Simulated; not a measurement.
Results of r²SCAN+rVV10 (plane waves, PAW) for B20 (FeSi-type) FeGe.

From the output:

```
WARN output.stress: scf.convergence.dr2_threshold = 1.6e-8 eV (the default of a walk held to its f_tol) is looser than the 8e-10 eV advised for a printed …
Relaxation: its limit of steps is 80 (relax.max_steps)
Crystal: 8 atoms, lattice volume = 101.746 Å³
Basis set: ecut = 560 eV, 3071 PW (Γ), exchange–correlation on 120×120×120 points (27 copies of the dense FFT grid, shifted against one another)
Bands: 75, of which v1, the nominal top of the filled ones, is band 60 counted from 1 (59 counted from 0)
Symmetry: 12 space group operations
Space group: P213 (ITA 198), of the structure as read, at distance tolerance 4.7e-5 Å
k-points: 119 of 1728 (time reversal used)
Initial density: superposition of atomic densities (chi_scale 0.1, normalization cell)
Functional: x = r2scan, c = r2scan + rvv10(b = 11.95, C = 0.0093); τ floored in thin density (d = 2e-4 eV/Å³)
spin=Collinear: Kerker preconditioning applied to the charge; magnetization (m = ρ↑ − ρ↓) channel mixes plain (no charge-response kernel on spin).
SCF 1 converged in 21 iterations: F = -35146.116929 eV  dr2 = 5.40e-8
Crystal: 8 atoms, lattice volume = 101.746 Å³
Initial density: handed on by an earlier stage of this run
spin=Collinear: Kerker preconditioning applied to the charge; magnetization (m = ρ↑ − ρ↓) channel mixes plain (no charge-response kernel on spin).
SCF 2 converged in 9 iterations: F = -35146.117354 eV  dr2 = 1.06e-8
Crystal: 8 atoms, lattice volume = 101.746 Å³
spin=Collinear: Kerker preconditioning applied to the charge; magnetization (m = ρ↑ − ρ↓) channel mixes plain (no charge-response kernel on spin).
SCF 3 converged in 9 iterations: F = -35146.117514 eV  dr2 = 7.06e-9
relax step   3: F+E_penalty+E_count = -35146.11751365 eV  Δ(F+E_penalty+E_count) = -1.595e-4 eV  max|allowed force component| = 1.093e-4 eV/Å  Δτ_max = 0.0028 Å  (9 SCF iters, accepted)
Crystal: 8 atoms, lattice volume = 101.746 Å³
spin=Collinear: Kerker preconditioning applied to the charge; magnetization (m = ρ↑ − ρ↓) channel mixes plain (no charge-response kernel on spin).
SCF 4 converged in 2 iterations: F = -35146.117514 eV  dr2 = 4.95e-9
SCF converged after 2 iterations
Magnetization: 7.5464 μB (63.7732 up, 56.2268 down)
Free energy (F): -35146.117514 eV
Internal energy: -35146.070501 eV  (E = F + TS)
E sigma→0 (E₀):  -35146.094007 eV
Fermi energy:    17.307254 eV
--- Forces (eV/Å), atoms counted from 1 ---
  atom   1  Fe     0.00004221    -0.00004221     0.00004221
  atom   2  Fe     0.00004221     0.00004221    -0.00004221
  atom   3  Fe    -0.00004221    -0.00004221    -0.00004221
  atom   4  Fe    -0.00004221     0.00004221     0.00004221
  atom   5  Ge     0.00010840    -0.00010840     0.00010840
  atom   6  Ge     0.00010840     0.00010840    -0.00010840
  atom   7  Ge    -0.00010840    -0.00010840    -0.00010840
  atom   8  Ge    -0.00010840     0.00010840     0.00010840
--- Stress (GPa, compression-positive) ---
        2.086934       0.000000      -0.000000
        0.000000       2.086934       0.000000
       -0.000000      -0.000000       2.086934
  P = ⅓ Tr σ = 2.0869 GPa (20.869 kbar)
```

Write an input file that could have produced this run (the log leaves some choices open).

Several could match; the one computed here: 
Input:
```yaml
crystal:
  lattice:
    - [4.6684539392, 0.0, 0.0]
    - [0.0, 4.6684539392, 0.0]
    - [0.0, 0.0, 4.6684539392]
  atoms:
    - { symbol: Fe, position: [0.8649820253, 0.6350179747, 0.3649820253], spin: 1.2 }
    - { symbol: Fe, position: [0.3649820253, 0.8649820253, 0.6350179747], spin: 1.2 }
    - { symbol: Fe, position: [0.1350179747, 0.1350179747, 0.1350179747], spin: 1.2 }
    - { symbol: Fe, position: [0.6350179747, 0.3649820253, 0.8649820253], spin: 1.2 }
    - { symbol: Ge, position: [0.1551837736, 0.3448162264, 0.6551837736], spin: 0.0 }
    - { symbol: Ge, position: [0.6551837736, 0.1551837736, 0.3448162264], spin: 0.0 }
    - { symbol: Ge, position: [0.8448162264, 0.8448162264, 0.8448162264], spin: 0.0 }
    - { symbol: Ge, position: [0.3448162264, 0.6551837736, 0.1551837736], spin: 0.0 }
basis:
  ecutwfc: 560
  ecutrho_ratio: 4
  xc_grid: 3
kpoints:
  mp_grid: { grid: [12, 12, 12] }
hamiltonian:
  xc: r2scan
  dispersion: rvv10
  pseudopotentials: { kind: paw }
scf:
  occupations: { method: fermi_dirac, width: 0.05 }
output:
  forces: true
  stress: true
  eigenvalues: true
magnetization:
  spin_polarized: true
relax:
  f_tol: 0.004
  escape_saddle: false
  max_steps: 80
```

The cell is one volume of an energy–volume scan, off the minimum.

The PAW data were made under PBE.

The run is spin-polarised with parallel starting moments, which need not be the measured order.
